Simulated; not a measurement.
Ti on monolayer 1H MoS2, one in a 3x3 cell, energies for each (79.0 Å²). Energies are against an atom of hcp Ti, without zero-point or thermal terms; each row is named by its start.

Host crystal: monolayer 1H MoS2, with a band gap (PBE, scalar-relativistic without spin-orbit coupling).

The numbers are results of PBE (plane waves to 420 eV, PAW), not measurements.

### Question
Which site binds most strongly?
A) over Mo at depth 1.6 Å
B) hollow S-S-S
C) top S

### Answer
B, hollow S-S-S. Adsorption energies: hollow S-S-S 2.65 eV; over Mo at depth 1.6 Å 2.75 eV; top S 3.92 eV.
